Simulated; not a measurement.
A structure of CaF2-ML on WTe2 (WTe2 trigonal-prismatic (1H), a metastable form; with Te of the lower layer towards F of the upper; CaF2-ML a predicted or substrate-bound sheet, here free; layers strained to one cell) off equilibrium:

```xyz
6
Lattice="3.5102 0.0000 0.0000 -1.7551 3.0399 0.0000 0.0000 0.0000 26.6200" Properties=species:S:1:pos:R:3 pbc="T T T"
Te     1.7551     1.0133     9.0000
W      0.0000     2.0266    10.8100
Te     1.7551     1.0133    12.6200
F      0.0000     0.0000    15.7200
Ca     1.7551     1.0133    16.6700
F      0.0000     2.0266    17.6200
```

Computed with PBE (plane waves to 420 eV, PAW). Scalar-relativistic, without spin–orbit coupling. Its k-point mesh 9×9×1, Fermi–Dirac width 0.01 eV. A dipole correction is on.

What forces act on the atoms (eV/Å, in the order given)?


| atom | Fx | Fy | Fz |
|---|---|---|---|
| Te1 | 0.000 | 0.000 | -0.342 |
| W2 | 0.000 | 0.000 | 0.029 |
| Te3 | 0.000 | 0.000 | 0.228 |
| F4 | 0.000 | 0.000 | -0.294 |
| Ca5 | 0.000 | 0.000 | 0.013 |
| F6 | 0.000 | 0.000 | 0.367 |
